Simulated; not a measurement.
Input for TiC(111), Ti-ended-slab alone, frozen as in the stack:

Input:
```yaml
crystal:
  lattice:
    - [5.304834408, -0.000000029, 0.0]
    - [-2.652417179, 4.594121375, 0.0]
    - [0.0, 0.0, 34.48]
  atoms:
    - { symbol: Ti, position: [0.333325747, 0.333331273, 0.271486259] }
    - { symbol: Ti, position: [0.666668727, 0.999994474, 0.271486259] }
    - { symbol: Ti, position: [0.000005526, 0.666674253, 0.271486259] }
    - { symbol: C, position: [0.333246997, 1.000026197, 0.300833349] }
    - { symbol: C, position: [0.6667792, 0.666753003, 0.300833349] }
    - { symbol: C, position: [-0.000026197, 0.3332208, 0.300833349] }
    - { symbol: Ti, position: [0.0, 0.0, 0.340538562] }
    - { symbol: Ti, position: [0.333333333, 0.666666667, 0.340497626] }
    - { symbol: Ti, position: [0.666666667, 0.333333333, 0.340480958] }
    - { symbol: C, position: [0.333167206, 0.333137519, 0.374745528] }
    - { symbol: C, position: [0.666862481, 1.000029688, 0.374745528] }
    - { symbol: C, position: [-0.000029688, 0.666832794, 0.374745528] }
    - { symbol: Ti, position: [0.334945561, 1.000051365, 0.409521806] }
    - { symbol: Ti, position: [0.665105803, 0.665054439, 0.409521806] }
    - { symbol: Ti, position: [-0.000051365, 0.334894197, 0.409521806] }
    - { symbol: C, position: [0.0, 0.0, 0.446876336] }
    - { symbol: C, position: [0.333333333, 0.666666667, 0.447792225] }
    - { symbol: C, position: [0.666666667, 0.333333333, 0.447815783] }
    - { symbol: Ti, position: [0.327601874, 0.327690948, 0.479069542] }
    - { symbol: Ti, position: [0.672309052, 0.999910926, 0.479069542] }
    - { symbol: Ti, position: [0.000089074, 0.672398126, 0.479069542] }
  symmetry: { detect: true }
basis:
  ecutwfc: 420
  ecutrho_ratio: 4
  xc_grid: 2
kpoints:
  mp_grid: { grid: [7, 7, 1] }
hamiltonian:
  xc: pbe
  dispersion: d3bj
  pseudopotentials: { kind: paw }
scf:
  n_extra_bands: 28
  occupations: { method: fermi_dirac, width: 0.05 }
output:
  forces: true
  eigenvalues: true
efield:
  axis: 3
  dipole_correction: true
```

Method: PBE+D3(BJ) (plane waves to 420 eV, PAW). Scalar-relativistic, without spin–orbit coupling; the runs are not spin-polarised. Its k-point mesh 7×7×1, Fermi–Dirac width 0.05 eV. A dipole correction is on.

Task: What does the end of the output print (band table and long remarks left out, numbers rounded to eight decimals)?

Result: 
```
SCF converged after 10 iterations
Free energy (F): -32272.888492 eV
Harris-Foulkes:  -32272.888492 eV  (|F-HF|=3.06e-7)
Internal energy: -32272.731137 eV  (E = F + TS)
E sigma→0 (E₀):  -32272.809815 eV
Entropy (-TS):   -0.157355 eV (-7.493 meV/atom)
Fermi energy:    0.879967 eV
Dipole field:    D = -0.000671 V/Å  (p = -0.003118 e·Å, saw-weighted, corrected)
Work function:   Φ+ = 4.6068 eV   Φ− = 4.5836 eV
Levels:          The Fermi level and band energies are counted from a zero that moves with the ramp; work functions are not
--- Per-component energies (eV) ---
  E_band       = -3943.441514
  E_kinetic    = 4088.492520
  E_local      = -388018.024079  (includes V_loc(G=0)·N_el)
  E_nonlocal   = 319.971597
  E_hartree    = 191891.277087
  E_xc         = -1616.782117
  E_vxc        = -2019.394979  (∫ρ·V_xc dr)
  E_paw        = -13454.833255  (= ΣΔE_a)
  E_vpaw       = -2097.006329  (= ΣTr[D̂ρ^β])
  E_aug_tail   = 0.001537  (compensation charges beyond the density's cutoff)
  E_efield     = 0.000001  (sawtooth field / dipole correction)
  E_vefield    = -0.001205  (∫n·V_field dr)
  E_ewald      = 174524.953928
  E_disp       = -7.788356  (pairwise vdW)
  E_smearing   = -0.157355  (= −TS)
  E_closure    = 0.000000  (closes the sum)
  Σ components = -32272.888492   (vs F -32272.888492, Δ=0.00e0)
--- Forces (eV/Å), atoms counted from 1 ---
  atom   1  Ti    -0.00147574    -0.00053640     0.06170552
  atom   2  Ti     0.00120241    -0.00100982     0.06170552
  atom   3  Ti     0.00027333     0.00154623     0.06170552
  atom   4  C      0.00816272    -0.00227986    -0.07070098
  atom   5  C     -0.00605578    -0.00592919    -0.07070098
  atom   6  C     -0.00210694     0.00820905    -0.07070098
  atom   7  Ti     0.00000000    0.00000000     0.11554954
  atom   8  Ti     0.00000000    0.00000000     0.12244900
  atom   9  Ti     0.00000000    0.00000000     0.13170315
  atom  10  C     -0.00511945    -0.00279006    -0.05555289
  atom  11  C      0.00497599    -0.00303855    -0.05555289
  atom  12  C      0.00014347     0.00582861    -0.05555289
  atom  13  Ti    -0.07232752    -0.00330991    -0.20775219
  atom  14  Ti     0.03329730     0.06429243    -0.20775219
  atom  15  Ti     0.03903023    -0.06098252    -0.20775219
  atom  16  C      0.00000000    0.00000000     0.88681389
  atom  17  C      0.00000000    0.00000000     0.88793187
  atom  18  C      0.00000000    0.00000000     0.88293082
  atom  19  Ti     0.17774007     0.30133086    -0.73678504
  atom  20  Ti    -0.34983022     0.00326198    -0.73678504
  atom  21  Ti     0.17209015    -0.30459285    -0.73678504
  max |Σ_I F_I| component: 1.22e-4 eV/Å
```

Cost: very roughly 50 core-seconds.
